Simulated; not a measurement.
Start of a relaxation of W 2H (hh) (in a parent form that need not be the stable one):

```yaml
crystal:
  lattice:
    - [2.85671, 0.00000, 0.00000]
    - [-1.42836, 2.47398, 0.00000]
    - [0.00000, 0.00000, 4.66499]
  atoms:
    - { symbol: W, position: [0.00000, 0.00000, 0.00000] }
    - { symbol: W, position: [0.33333, 0.66667, 0.50000] }
```

Computed with PBE (plane waves to 420 eV, PAW). Scalar-relativistic, without spin–orbit coupling. Its k-point mesh 21×21×11, Fermi–Dirac width 0.05 eV.

Held fixed: nothing of the cell; free forces relaxed under 0.01 eV/Å.

Problem. What does it relax into, and how much energy is released?

Solution. The energy falls by 0.130 eV, and the end has space group P6_3/mmc, which the start had and the run cannot lower.

```yaml
crystal:
  lattice:
    - [2.77647, 0.00000, 0.00000]
    - [-1.38823, 2.40449, 0.00000]
    - [0.00000, 0.00000, 4.94971]
  atoms:
    - { symbol: W, position: [0.00000, 0.00000, 0.00000] }
    - { symbol: W, position: [0.33333, 0.66667, 0.50000] }
```
